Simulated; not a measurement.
# Grüneisen parameter of some group-IV and III-V semiconductors and other pnictides: functionals against measurement

Computed: quasi-harmonic values at 300 K, zero-point motion included; plane waves, PAW, no spin-orbit coupling.

```tsv
crystal	LDA	PBEsol	PBE	measured
AlAs (zinc blende, F-43m)	0.55	0.55	0.63	0.66
BP (zinc blende, F-43m)	0.71	0.71	0.74	0.75
GaP in the zinc blende structure	0.72	0.72	0.79	0.75
zinc blende SiC	0.72	0.73	0.76	0.76
diamond C	0.77	0.78	0.80	0.75
GaAs in the zinc blende structure	0.77	0.77	0.87	0.75
```

Q: What are the mean and median signed errors and the mean absolute error of each functional over these crystals, which is its worst case, and is the sign systematic?

A: LDA: mean -4 %, median -5 %, mean absolute 6 %, worst AlAs (-17 %), too high in 2 of 6. PBEsol: mean -4 %, median -4 %, mean absolute 6 %, worst AlAs (-17 %), too high in 2 of 6. PBE: mean +4 %, median +3 %, mean absolute 6 %, worst GaAs (+16 %), too high in 3 of 6. The mean absolute errors are equal as rounded, so this sample doesn't rank the functionals; LDA and PBEsol are mostly too low, while PBE shows no clear sign. These misses include the errors of the vibrational approximation and the meshes; that part was not separated from the functional's. The source of the Grüneisen parameter states no temperature.

How the rows were picked: 6 drawn at random from 8 crystals of this class, out of a list of well-known materials fixed without regard to these values, that have a measured value, finished at all these levels with no failed check and kept their space group (4 more lack a level or, for metals, share no mesh). Not counted are runs whose study broke down (unstable modes, extrapolation, over 7 % swelling), metals on 2×2×2 phonon meshes and crystals kept out of this collection; none was dropped for the size of its miss. The first recommended value of the table was taken, not the nearest; crystal-database cells and sources from 2025 on were not used.

Measured values: Cormac Toher, Corey Oses, Jose J. Plata et al., Physical Review Materials (2017), arXiv:1611.05714.

The PAW data sets were generated under PBE and serve the other functionals too.
